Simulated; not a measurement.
**AlP: thickness series**

Base system: AlP in the zinc blende structure (space group F-43m, No. 216; a = 5.508 Å). Axes: x, y, z lie along the cube axes.

Free-standing slabs (2 atom(s) a layer) normal to [110] with 15 Å of vacuum; in-plane cell held at bulk.

Level of theory: PBE/PAW, spin-orbit coupling left out.

| variant | gap character | smallest direct gap | thickness between the outermost nuclei |
|---|---|---|---|
| base | – | 3.09 eV | – |
| 1 layer | [?] | – | – |
| 2 layers | indirect, Z–U (30 % along) → Γ–X (90 % along) | 2.44 eV | 2.30 Å |
| 3 layers | indirect, Z → X | 0.58 eV | 4.26 Å |
| 4 layers | indirect, Γ → k = (0.444, 0, 0) in the run's primitive reciprocal basis | 1.81 eV | 6.23 Å |
| 5 layers | indirect, Γ → X | 1.32 eV | 8.14 Å |
| 6 layers | indirect, Γ → X | 1.70 eV | 10.11 Å |
| 7 layers | indirect, Γ → X | 1.43 eV | 12.04 Å |

Problem. Fill in the withheld entries from the trend.

Solution. 
- 1 layer, gap character: direct at U

No phonon test of stability was made. Labels are those of the standard path for the cell's own space group.
